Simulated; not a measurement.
# Metal contacts to GaS

Weakly bound contacts alone; barriers by a rigid shift of the isolated sheet's PBE edges with the potential inside it.

Values marked by level come from PBE+D3(BJ) (plane waves to 420 eV, PAW); PBE (plane waves to 420 eV, PAW); r2SCAN (plane waves to 500 eV, PAW). Geometries and values that name no level are of the first. No spin–orbit coupling, which is strong in Pb but weak at the band edges of GaS. A dipole correction is on.

```csv
metal,registry,strain of the metal against its free thin slab (%),spacing (Å),binding (meV/Å²),metal work function (eV),electron barrier (eV),hole barrier (eV)
(1) Al-slab,"antiparallel, shifted by (1/3,2/3), started at 2.9 Å",-1.6,2.90,-26,4.08,0.39,2.16
(2) Pb-slab,"antiparallel, no shift, started at 2.9 Å",+3.5,3.25,-22,3.87,0.40,2.15
(3) Pb-slab,"antiparallel, shifted by (1/3,2/3), started at 2.9 Å",+3.5,3.38,-20,3.86,0.37,2.18
(4) Pb-slab,"parallel, no shift, started at 2.9 Å",+3.5,3.32,-21,3.86,0.39,2.16
(5) Pb-slab,"parallel, shifted by (1/3,2/3), started at 2.9 Å",+3.5,3.30,-21,3.87,0.39,2.16
(6) Pb-slab,"parallel, shifted by (2/3,1/3), started at 2.9 Å",+3.5,3.47,-20,3.86,0.28,2.27
```
